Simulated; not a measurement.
Consider a periodic stack without vacuum, YSi2 (1 0 0) on silicon (1 1 0) (film strained to the substrate, faces as cut): substrate slab Si48, film Y12Si16, surface cells [[0, -1], [3, -1]] and [[0, -1], [4, -1]], film strained by -1.9 and -0.2 %, faces Si/Si and Y/Y as cut (like faces can put a slab off its formula). Its start:

```xyz
76
Lattice="3.8679 0.0000 -0.0056 3.8679 16.4100 -0.0202 1.2521 3.1680 25.1114" Properties=species:S:1:pos:R:3 pbc="T T T"
Si     2.9314     2.7018     2.9577
Si     2.7754     8.2278     3.1066
Si     6.7357    13.6049     2.9745
Si     4.8276     4.0878     2.9604
Si     4.7015     9.5806     3.0674
Si     4.8369    14.9805     2.9566
Si     5.1346    16.3021     0.9995
Si     4.5741     5.5824     1.1309
Si     4.4733    10.8601     1.0917
Si     3.2191     1.2605     1.0917
Si     2.6540     6.9213     1.1770
Si     6.4241    12.1980     1.0567
Si     2.9031     2.6953     6.8496
Si     2.8844     8.1869     6.8941
Si     6.7566    13.6657     6.8747
Si     4.8339     4.0595     6.8558
Si     4.8150     9.5558     6.9040
Si     4.8261    15.0268     6.8546
Si     4.8379    16.3723     4.8944
Si     4.8132     5.4307     4.9351
Si     4.7890    10.9383     4.9874
Si     2.9077     1.3368     4.9042
Si     2.8705     6.8029     4.9750
Si     6.7287    12.2983     4.9514
Si     2.9057     2.6981    10.7076
Si     2.9047     8.1904    10.7213
Si     6.7659    13.6687    10.7492
Si     4.8414     4.0588    10.6979
Si     4.8377     9.5674    10.7566
Si     4.8317    15.0366    10.7495
Si     4.8327    16.3816     8.7906
Si     4.8338     5.4382     8.7818
Si     4.8265    10.9320     8.8276
Si     2.8998     1.3314     8.7857
Si     2.8974     6.8070     8.7999
Si     6.7609    12.2984     8.8178
Si     2.9950     2.7297    14.6121
Si     2.9646     8.2315    14.3703
Si     6.7209    13.8838    14.4689
Si     4.9348     4.0615    14.5907
Si     4.9045     9.5231    14.6334
Si     4.7850    15.1931    14.7518
Si     4.8309    16.4279    12.6947
Si     4.8691     5.4032    12.6368
Si     4.8463    10.9490    12.7294
Si     6.7695    17.7904    12.6477
Si     2.9348     6.7617    12.5832
Si     6.7730    12.3294    12.6954
Y      7.0555    13.0526    17.1512
Y      7.0240    17.0450    16.8328
Y      3.1101     4.8089    16.8700
Y      3.1256     9.0338    17.0885
Y      3.2455    11.0410    20.4984
Y      7.0915    15.1722    20.4737
Y      3.1548     2.7055    20.3186
Y      3.1490     6.8366    20.3035
Si     5.1093    15.1011    17.9632
Si     1.2030     2.7356    17.7936
Si     5.0574     6.8679    17.8635
Si     5.1017    11.0410    18.0745
Si     5.1202    13.0785    19.3719
Si     5.0945    17.1800    19.0693
Si     5.0626     4.8053    19.0734
Si     5.0448     8.8828    19.2263
Y      3.3278     8.8682    23.6748
Y      7.2555    13.0380    23.9791
Y      7.0765    17.2634    23.8856
Y      3.1117     4.8361    23.7119
Si     5.3109    13.0955    21.7479
Si     5.1467    17.1071    21.6808
Si     5.0503     4.8144    21.4503
Si     5.2658     8.9597    21.5409
Si     5.2742    11.0251    22.9176
Si     5.2012    15.1478    23.0214
Si     5.0953    19.2068    22.7717
Si     5.1447     6.8464    22.7370
```

The start was prepared with a machine-learned potential, and the result is one local minimum, with the in-plane cell held and forces under 0.04 eV/Å; the film can end far from its bulk form.

Method: PBE (plane waves to 420 eV, PAW). Scalar-relativistic, without spin–orbit coupling; the runs are not spin-polarised; PBE gaps are too small against experiment. Its k-point mesh 7×2×1, Fermi–Dirac width 0.05 eV.

Predict the relaxed interface.

The interface area is 63.5 Å² and the period is 25.02 Å. The gaps between the outermost planes at the two interfaces comes out as 1.95 and 1.92 Å and the Si–Y contacts across the interfaces within 1.22 times the sum of covalent radii comes out as 24, mean 3.08 Å.
